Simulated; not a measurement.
# What Fe → Os does to Mg₂FeH₆

The reference is Mg2FeH6 (space group Fm-3m, No. 225; a = 6.344 Å).

Now apply this change: full substitution Fe → Os; the structure is relaxed again.

Calculations: PBEsol, no spin-orbit coupling. Γ-centred 9×9×9 mesh, Fermi–Dirac width 0.05 eV.

The lattice parameter a grows by 0.275 Å (6.344 Å → 6.619 Å) and the space group remains Fm-3m (No. 225). The shortest interatomic distance increases by 0.142 Å (1.550 Å → 1.692 Å) and the band gap rises by 1.45 eV (1.80 eV → 3.25 eV). The gap character changes from direct at X to indirect, W → Γ–X (88 % along) and the smallest direct gap grows by 1.46 eV to 3.25 eV. The width of the top valence band goes up by 0.35 eV, from 0.78 eV to 1.13 eV.

Final structure:

```xyz
9
Lattice="0.0000 3.3094 3.3094 3.3094 0.0000 3.3094 3.3094 3.3094 0.0000" Properties=species:S:1:pos:R:3 pbc="T T T"
Mg     1.6547     1.6547     1.6547
Mg     4.9641     4.9641     4.9641
Os     0.0000     0.0000     0.0000
H      3.3094     4.9268     3.3094
H      3.3094     1.6920     3.3094
H      1.6920     3.3094     3.3094
H      4.9268     3.3094     3.3094
H      3.3094     3.3094     4.9268
H      3.3094     3.3094     1.6920
```

Cost of the whole job for the changed cell (relaxation, final SCF and bands): around 30 core-seconds (rough).

A substituted structure can be a hypothetical phase: it was relaxed in the symmetry of its start and not tested for stability. In one run the seeded moments were lost during the SCF.
